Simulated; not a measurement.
## Effective masses and thermopower of AlP under load (space group I-4m2)

Here is the system:

```xyz
2
Lattice="0.0000 2.6782 2.7928 2.6782 0.0000 2.7928 2.6782 2.6782 0.0000" Properties=species:S:1:pos:R:3 pbc="T T T"
Al     0.0000     0.0000     0.0000
P      1.3391     1.3391     1.3964
```

Level of theory: PBE with spin-orbit coupling, rigid bands (plane waves, PAW). Condition of this run: biaxial stress in (001) of 2.8 GPa (compression positive) (the target of the relaxation). How the cell was made: cell and atoms relaxed with PBEsol, then loaded as said.

```json
{
  "band_gap": "1.39 eV",
  "electron conductivity mass (300 K, dilute)": "0.40 (x), 0.40 (y), 0.28 (z) mₑ",
  "hole conductivity mass (300 K, dilute)": "0.49 (x), 0.49 (y), 0.69 (z) mₑ",
  "effective density of states N_c (300 K)": "1.2e19 cm⁻³",
  "effective density of states N_v (300 K)": "3.0e19 cm⁻³",
  "density_of_states_mass_electrons": "0.60 mₑ",
  "density_of_states_mass_holes": "1.12 mₑ",
  "Seebeck coefficient, n-type 1e19 cm⁻³, 300 K": "-234 μV/K",
  "best n-type power factor at 300 K for τ = 10 fs (best axis; densities from 1e16 to 1e21 cm⁻³ tried, whether or not they can be reached)": "6.7 μW/(cm·K²) at 3e19 cm⁻³",
  "Seebeck coefficient, p-type 1e19 cm⁻³, 300 K": "352 μV/K",
  "best p-type power factor at 300 K for τ = 10 fs (best axis; densities from 1e16 to 1e21 cm⁻³ tried, whether or not they can be reached)": "16.4 μW/(cm·K²) at 1e20 cm⁻³"
}
```

Rigid bands; masses and Seebeck coefficients take one relaxation time τ for all states and one kind of carrier; polarons and phonon drag are left out. Geometry: cell and atoms relaxed with PBEsol.
